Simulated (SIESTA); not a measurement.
Input and output of a self-consistent single point for the (001) slab of YP (cut from a parent of space group no. 225; 8 atoms in the cell) (SIESTA).

Level of theory: GGA PBE, numerical atomic orbitals DZP, PseudoDojo PBE standard norm-conserving potentials (rewritten from UPF to PSML) (SIESTA 5.4.2).

```xyz
8
Lattice="3.9966 0.0000 0.0000 -3.9966 3.9966 0.0000 0.0000 0.0000 22.4780" Properties=species:S:1:pos:R:3 pbc="T T T"
P      0.0000     0.0000     9.8260
P     -1.9983     1.9983     7.0000
P      0.0000     0.0000    15.4780
P     -1.9983     1.9983    12.6520
Y     -1.9983     1.9983     9.8260
Y      0.0000     0.0000     7.0000
Y     -1.9983     1.9983    15.4780
Y      0.0000     0.0000    12.6520
```

Reference input (self-consistent single point, DFT, GGA PBE, numerical atomic orbitals DZP, PseudoDojo PBE standard norm-conserving potentials (rewritten from UPF to PSML)): XC.functional = GGA; XC.authors = PBE; potentials = PseudoDojo PBE standard; PAO.BasisSize = DZP; PAO.EnergyShift = 0.01 Ry; MeshCutoff = 350 Ry; kgrid.MonkhorstPack = 9 9 1; OccupationFunction = MP; OccupationMPOrder = 0; ElectronicTemperature = 200 meV; MaxSCFIterations = 150; SCF.Mixer.Method = Pulay. This run's input differs from it in these lines:

```diff
@@ -34,4 +34,4 @@
 %block kgrid.MonkhorstPack
-    9   0   0  0.0
-    0   9   0  0.0
+    8   0   0  0.0
+    0   8   0  0.0
     0   0   1  0.0
```

The program printed (abridged):

```
        iscf     Eharris(eV)        E_KS(eV)     FreeEng(eV)     dDmax    Ef(eV) dHmax(eV)
   scf:    1    -5188.462707    -5198.458636    -5198.463389  1.801936 -5.219387  6.727084
   scf:    2    -5202.530310    -5201.779759    -5201.785251  0.149697 -4.340369  4.509038
   scf:    3    -5202.384360    -5202.460541    -5202.468348  0.057233 -4.414517  1.877853
   scf:    4    -5202.737676    -5202.698364    -5202.708509  0.060609 -4.237717  0.503005
   scf:    5    -5202.721357    -5202.713714    -5202.723931  0.010544 -4.222166  0.191292
   [... 2 lines left out ...]
   scf:    8    -5202.719574    -5202.719545    -5202.729834  0.002289 -4.139502  0.011002
   scf:    9    -5202.719571    -5202.719559    -5202.729846  0.000736 -4.136780  0.002831
   scf:   10    -5202.719564    -5202.719562    -5202.729847  0.000193 -4.137636  0.000998
   scf:   11    -5202.719564    -5202.719563    -5202.729847  0.000029 -4.137809  0.000249
SCF Convergence by DM+H criterion
max |DM_out - DM_in|         :     0.0000286450
max |H_out - H_in|      (eV) :     0.0002494254
SCF cycle converged after 11 iterations

Using DM_out to compute the final energy and forces

siesta: E_KS(eV) =            -5202.7196

siesta: E_KS - E_eggbox =     -5202.7196

siesta: Atomic forces (eV/Ang):
     1    0.000000   -0.000000   -0.242923
     2    0.000000   -0.000000   -0.490634
     3    0.000000    0.000000    0.490628
     4    0.000000   -0.000000    0.242929
     5   -0.000000   -0.000000   -0.004638
     6   -0.000000   -0.000000    0.729352
     7   -0.000000    0.000000   -0.729352
     8    0.000000    0.000000    0.004638
   Tot   -0.000000   -0.000000    0.000000
   Max    0.729352
   Res    0.263266    sqrt( Sum f_i^2 / 3N )
   Max    0.729352    constrained

   [... lines left out ...]
siesta: FreeEng =     -5202.729847
   [... lines left out ...]

siesta: Cell volume =        359.031109 Ang**3

siesta: Pressure (static):
siesta:                Solid            Molecule  Units
siesta:          -0.00007624         -0.00006285  Ry/Bohr**3
siesta:          -0.00699992         -0.00577044  eV/Ang**3
siesta:         -11.21510254         -9.24526734  kBar

siesta: Electric dipole (a.u.)  =    0.000000    0.000000    0.000008
siesta: Electric dipole (Debye) =    0.000000    0.000000    0.000020
```

The run converged in 11 iterations. Against the reference run the free energy stays essentially unchanged (within 1 meV/atom), the largest force moves little (0.730 to 0.729 eV/Å) and the gap on the mesh goes from 0.155 to 0.118 eV. That last change comes from which k-points each mesh samples: both values are only upper bounds on the slab's gap at this level, and a denser mesh could lower it further or close it.

The starting cell comes from a database of published, mostly measured structures (it also holds non-ambient and calculated ones), without a prior relaxation at this level. The slab is cut from that crystal, and its faces are unrelaxed. Spin polarisation is off, though cut faces can carry moments; a gap of a slab can lie between surface states. Values carry the incompleteness of an atom-centred basis.

Cost on one core of a shared machine: roughly 2 min.
